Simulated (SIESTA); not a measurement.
## Worked example: self-consistent single point of Te₂Mo₃WS₆ (P3m1, 12 atoms in the cell) in SIESTA

Method: LDA PW92, numerical atomic orbitals DZP, PseudoDojo LDA standard norm-conserving potentials (rewritten from UPF to PSML) (SIESTA).

Input:

```
# files in the folder: Te.psml Mo.psml W.psml S.psml (PseudoDojo LDA standard)
SystemName  Te2Mo3WS6
SystemLabel siesta

NumberOfAtoms                12
NumberOfSpecies              4
%block ChemicalSpeciesLabel
  1 52 Te
  2 42 Mo
  3 74 W
  4 16 S
%endblock ChemicalSpeciesLabel
LatticeConstant              1.0 Bohr
%block LatticeVectors
     6.342242128    0.000000000    0.000000000
    -3.171121064    5.492541894    0.000000000
     0.000000000    0.000000000   73.695299413
%endblock LatticeVectors
AtomicCoordinatesFormat      Ang
%block AtomicCoordinatesAndAtomicSpecies
     0.000000000    0.000000000   16.335039064  1
     0.000000000    0.000000000   20.302292684  1
     1.678086678    0.968841698    3.659560402  2
     0.000000000    0.000000000   10.972831526  2
     0.000000000    0.000000000   25.660600434  2
     1.678086678    0.968841698   18.318860863  3
     1.678086678    0.968841698   12.546395702  4
     1.678086678    0.968841698   27.236894461  4
     0.000000000    0.000000000    2.082486418  4
     0.000000000    0.000000000    5.235464450  4
     1.678086678    0.968841698    9.397707436  4
     1.678086678    0.968841698   24.083526450  4
%endblock AtomicCoordinatesAndAtomicSpecies

XC.functional                LDA
XC.authors                   PW92
PAO.BasisSize                DZP
PAO.EnergyShift              0.005 Ry
MeshCutoff                   300 Ry
%block kgrid.MonkhorstPack
    5   0   0  0.0
    0   5   0  0.0
    0   0   1  0.0
%endblock kgrid.MonkhorstPack
OccupationFunction           FD
ElectronicTemperature        100.0 meV

MaxSCFIterations             150
SCF.Mixer.Method             Pulay
SCF.Mixer.Weight             0.25
SCF.Mixer.History            6
SCF.DM.Tolerance             1.0E-04
Diag.ParallelOverK           true
WriteForces                  true
```

Output, abridged:

```
reinit: Reading from file input.fdf

reinit: System Name: Te2Mo3WS6
reinit: System Label: siesta

coor:   Atomic-coordinates input format  =     Cartesian coordinates
coor:                                          (in Angstroms)

siesta: Atomic coordinates (Bohr) and species
siesta:      0.00000   0.00000  30.86875  1        1
siesta:      0.00000   0.00000  38.36577  1        2
siesta:      3.17112   1.83085   6.91557  2        3
siesta:      0.00000   0.00000  20.73565  2        4
siesta:      0.00000   0.00000  48.49151  2        5
siesta:      3.17112   1.83085  34.61763  3        6
siesta:      3.17112   1.83085  23.70925  4        7
siesta:      3.17112   1.83085  51.47027  4        8
siesta:      0.00000   0.00000   3.93533  4        9
siesta:      0.00000   0.00000   9.89359  4       10
siesta:      3.17112   1.83085  17.75909  4       11
siesta:      3.17112   1.83085  45.51127  4       12

siesta: System type = slab

initatomlists: Number of atoms, orbitals, and projectors:     12   190   260

siesta: ******************** Simulation parameters ****************************
redata: Spin configuration                          = none
redata: Time-Reversal Symmetry                      = T
redata: Number of Atomic Species                    =        4
redata: Mesh Cutoff                                 =   300.0000 Ry
redata: Net charge of the system                    =     0.0000 |e|
redata: Min. number of SCF Iter                     =        0
redata: Max. number of SCF Iter                     =      150
redata: SCF convergence failure will abort job
redata: SCF mix quantity                            = Hamiltonian
redata: Mix DM or H after convergence               =   F
redata: Recompute H after scf cycle                 =   F
redata: Mix DM in first SCF step                    =   T
redata: No kicks to SCF
redata: DM Mixing Weight for Kicks                  =     0.5000
   [... lines left out ...]
diag: Parallel distribution                         =     1 x     1
diag: Used triangular part                          = Lower
diag: Absolute tolerance                            =  0.100E-15
diag: Orthogonalization factor                      =  0.100E-05
diag: Memory factor                                 =  1.0000

superc: Internal auxiliary supercell:     7 x     5 x     1  =      35
superc: Number of atoms, orbitals, and projectors:    420   6650   9100

                        Single-point calculation

superc: Internal auxiliary supercell:     7 x     5 x     1  =      35
superc: Number of atoms, orbitals, and projectors:    420   6650   9100

outcell: Unit cell vectors (Ang):
        3.356170    0.000000    0.000000
       -1.678085    2.906528    0.000000
        0.000000    0.000000   38.997873

outcell: Cell vector modules (Ang)   :    3.356170    3.356170   38.997873
outcell: Cell angles (23,13,12) (deg):     90.0000     90.0000    120.0000
outcell: Cell volume (Ang**3)        :    380.4165
new_DM -- step:     1
Initializing Density Matrix...

Attempting to read DM from file... Failed...
DM filled with atomic data:

InitMesh: MESH = 32 x 32 x 432 = 442368
InitMesh: Mesh cutoff (required, used) =   300.000   335.006 Ry

stepf: Fermi-Dirac step function
        iscf     Eharris(eV)        E_KS(eV)     FreeEng(eV)     dDmax    Ef(eV) dHmax(eV)
   scf:    1   -15167.537427   -15265.878906   -15265.888904  1.785456 -3.207967 23.312981
   scf:    2   -14838.307962   -15168.031477   -15168.257905  0.791144 -5.087430100.404217
   scf:    3   -15308.695445   -15287.173097   -15287.266613  0.475353 -5.325700 30.298126
   scf:    4   -15017.127811   -15217.038788   -15217.228394  0.660144 -4.982390 85.734130
   scf:    5   -15304.914889   -15306.738692   -15306.768713  0.484889 -4.588837  7.115569
   scf:    6   -15307.828387   -15307.578258   -15307.594455  0.059516 -4.446791  2.773296
   [... 12 lines left out ...]
   scf:   19   -15307.985363   -15307.985319   -15308.034589  0.000089 -4.476407  0.004087
   scf:   20   -15307.985315   -15307.985317   -15308.034590  0.000204 -4.476285  0.003741
   scf:   21   -15307.985285   -15307.985301   -15308.034590  0.000076 -4.476207  0.002754
   scf:   22   -15307.985340   -15307.985321   -15308.034590  0.000046 -4.476157  0.001621
   scf:   23   -15307.985314   -15307.985317   -15308.034590  0.000049 -4.476070  0.000726
SCF Convergence by DM+H criterion
max |DM_out - DM_in|         :     0.0000486464
max |H_out - H_in|      (eV) :     0.0007256880
SCF cycle converged after 23 iterations

Using DM_out to compute the final energy and forces

siesta: E_KS(eV) =           -15307.9853

siesta: E_KS - E_eggbox =    -15307.9853

siesta: Atomic forces (eV/Ang):
     1    0.000009   -0.000005    1.072961
     2    0.000009   -0.000005   -1.067954
     3   -0.000020    0.000012    0.002008
     4    0.000024   -0.000013   -0.008865
     5    0.000024   -0.000013   -0.026875
     6   -0.000014    0.000007   -0.003592
     7   -0.000012    0.000007   -1.206410
     8   -0.000012    0.000007   -1.393563
     9    0.000012   -0.000007    1.387132
    10    0.000012   -0.000007   -1.272816
    11   -0.000012    0.000007    1.266898
    12   -0.000012    0.000007    1.246506
   Tot    0.000008   -0.000004   -0.004569
   Max    1.393563
   Res    0.586729    sqrt( Sum f_i^2 / 3N )
   Max    1.393563    constrained

Stress tensor Voigt[x,y,z,yz,xz,xy] (kbar):       86.30       86.30       83.38        0.00       -0.00        0.00
(Free)E + p*V (eV/cell)   -15328.2940
Target enthalpy (eV/cell)   -15308.0346

siesta: Program's energy decomposition (eV):
siesta: Ebs     =     -3108.769706
siesta: Eions   =     23550.400438
siesta: Ena     =      5420.860536
siesta: Ekin    =      6052.618185
siesta: Enl     =      -273.967096
siesta: Eso     =         0.000000
siesta: Edftu   =         0.000000
siesta: DEna    =       146.355626
siesta: DUscf   =         4.366446
siesta: DUext   =         0.000000
siesta: Ex      =     -2817.210543
siesta: Ec      =      -290.608033
siesta: Exc     =     -3107.818576
siesta: Eharris =    -15307.985314
siesta: Etot    =    -15307.985317
siesta: FreeEng =    -15308.034590

siesta: Atomic forces (eV/Ang):
siesta:      1    0.000009   -0.000005    1.072961
siesta:      2    0.000009   -0.000005   -1.067954
siesta:      3   -0.000020    0.000012    0.002008
siesta:      4    0.000024   -0.000013   -0.008865
siesta:      5    0.000024   -0.000013   -0.026875
siesta:      6   -0.000014    0.000007   -0.003592
siesta:      7   -0.000012    0.000007   -1.206410
siesta:      8   -0.000012    0.000007   -1.393563
siesta:      9    0.000012   -0.000007    1.387132
siesta:     10    0.000012   -0.000007   -1.272816
siesta:     11   -0.000012    0.000007    1.266898
siesta:     12   -0.000012    0.000007    1.246506
siesta: ----------------------------------------
siesta:    Tot    0.000008   -0.000004   -0.004569

siesta: Stress tensor (static) (eV/Ang**3):
siesta:     0.053863    0.000000   -0.000000
siesta:     0.000000    0.053863    0.000000
siesta:    -0.000000    0.000000    0.052041

siesta: Cell volume =        380.416533 Ang**3

siesta: Pressure (static):
siesta:                Solid            Molecule  Units
siesta:          -0.00058003         -0.00039036  Ry/Bohr**3
siesta:          -0.05325585         -0.03584084  eV/Ang**3
siesta:         -85.32527742        -57.42335302  kBar

siesta: Electric dipole (a.u.)  =    0.000000    0.000000    0.058241
siesta: Electric dipole (Debye) =    0.000000    0.000000    0.148033
```

The run converged in 23 iterations.

The starting cell comes from a database of computed structures (which also holds hypothetical and non-ambient phases and stackings), without a prior relaxation at this level. Its lattice was rescaled by a random factor within 2.5 % of one. Values carry the incompleteness of an atom-centred basis. The cell holds a slab of four layers with vacuum above it, so the pressure of about -9 GPa is averaged over the vacuum too and isn't that of a bulk crystal. Its negative sign shows that the layers are stretched at this level. Forces in this geometry exceed 1 eV/Å.

Cost on one core of a shared machine: roughly 3 min.
